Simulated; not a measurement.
Starting structure for the (11-22) surface of hexagonal (lonsdaleite) Ge in its 1x1 cell, outermost plane spacing 1.30 Å in the ideal cut.

```xyz
28
Lattice="7.0328 0.0000 0.0000 0.0000 7.8253 0.0000 0.0000 0.0000 28.0000" Properties=species:S:1:pos:R:3 pbc="T T T"
Ge     4.6886     7.4663     8.1436
Ge     5.8607     3.5537     8.1436
Ge     4.6886     5.3250     9.4433
Ge     5.8607     1.4124     9.4433
Ge     1.1721     0.6945     9.8791
Ge     2.3443     4.6071     9.8791
Ge     1.1721     6.3785    11.1789
Ge     2.3443     2.4658    11.1789
Ge     4.6886     1.7479    11.6146
Ge     5.8607     5.6606    11.6146
Ge     4.6886     7.4319    12.9144
Ge     5.8607     3.5193    12.9144
Ge     1.1721     2.8014    13.3501
Ge     2.3443     6.7140    13.3501
Ge     1.1721     0.6601    14.6499
Ge     2.3443     4.5727    14.6499
Ge     4.6886     3.8548    15.0856
Ge     5.8607     7.7675    15.0856
Ge     4.6886     1.7135    16.3854
Ge     5.8607     5.6262    16.3854
Ge     1.1721     4.9083    16.8211
Ge     2.3443     0.9956    16.8211
Ge     1.1721     2.7670    18.1209
Ge     2.3443     6.6796    18.1209
Ge     4.6886     5.9617    18.5567
Ge     5.8607     2.0491    18.5567
Ge     4.6886     3.8204    19.8564
Ge     5.8607     7.7330    19.8564
```

Calculation: PBE (plane waves to 420 eV, PAW).

Set-up: 28 atoms, 11.7 Å thick at the start; mesh 4x4x1; 0.025 eV smearing; dipole correction on; all atoms relaxed; held to the start's symmetry, so lower structures may exist; no spin (no spin-polarised run to compare, though such a face may carry moments), no spin-orbit, no U.

**Question.** Which atoms move most when this structure relaxes, how far, and what energy is gained?

**Answer.** the energy falls by 2.47 eV; 4 Ge–Ge bonds formed. Moves over a fifth of the largest (Å, atoms counted from 1):

| atom | Δx | Δy | Δz |
|---|---|---|---|
| Ge1 | -0.74 | 0.68 | 0.98 |
| Ge2 | 0.74 | 0.68 | 0.98 |
| Ge27 | -0.74 | -0.68 | -0.98 |
| Ge28 | 0.74 | -0.68 | -0.98 |
| Ge3 | -0.22 | 0.32 | -0.13 |
| Ge4 | 0.22 | 0.32 | -0.13 |
| Ge25 | -0.22 | -0.32 | 0.13 |
| Ge26 | 0.22 | -0.32 | 0.13 |

Path of the relaxation:

| step | E − E_final (eV) | largest force component (eV/Å) |
|---|---|---|
| 1 | 2.471 | 0.434 |
| 3 | 1.533 | 0.526 |
| 4 | 1.059 | 0.546 |
| 6 | 0.364 | 0.143 |
| 8 | 0.206 | 0.169 |
| 10 | 0.027 | 0.120 |
| 11 | 0.010 | 0.067 |
| 13 | 0.000 | 0.014 |
